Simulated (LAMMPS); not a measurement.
Size series of Si (diamond structure), shape sphere, heated in steps. The energies below are at 0 K, before heating, for spheres cut from the crystal, whose surfaces have not rearranged into their lowest state.

Model: classical MD, pair style tersoff/mod, file Si.tersoff.mod (LAMMPS).

| atoms | energy above bulk (eV/atom) |
|---|---|
| 87 | 0.673 |
| 175 | 0.495 |
| 1683 | 0.262 |

Q: Fit a straight line, y = a + b x^(-1/3), to these rows (x is the first column, y the second) and predict the run at x = 705.

A: Least squares gives a = 0.014486 and b = 2.838. At x = 705 the fit predicts 0.333 eV/atom. The run itself gave 0.321 eV/atom, so the fit is about 4 % high.

Caution (1 of the 4 runs): the potential energy dips on heating as the particle rearranges, so no melting point is read from it.
